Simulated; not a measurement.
Data:

```
CELL_PARAMETERS angstrom
      4.13131     0.00000     0.00000
      0.00000     4.13131     0.00000
      0.00000     0.00000     4.13131
ATOMIC_POSITIONS crystal
  Ba 0.50000 0.50000 0.50000
  Sn 0.00000 0.00000 0.00000
  O  0.00000 0.50000 0.00000
  O  0.50000 0.00000 0.00000
  O  0.00000 0.00000 0.50000
```

Method: r2SCAN with spin-orbit coupling, rigid bands (plane waves, PAW). How the cell was made: cell and atoms relaxed with r2SCAN.

### Question
What conductivity effective mass do dilute holes have at 300 K?

### Answer
1.96 mₑ.

### Question
Predict the electron conductivity mass (n e² τ/σ) at 300 K, by direction if it differs.

### Answer
0.20 mₑ.

### Question
And the band gap?

### Answer
1.57 eV at this level; semilocal functionals usually fall short of the measured gap.

Rigid bands, one relaxation time for all states, no polarons.
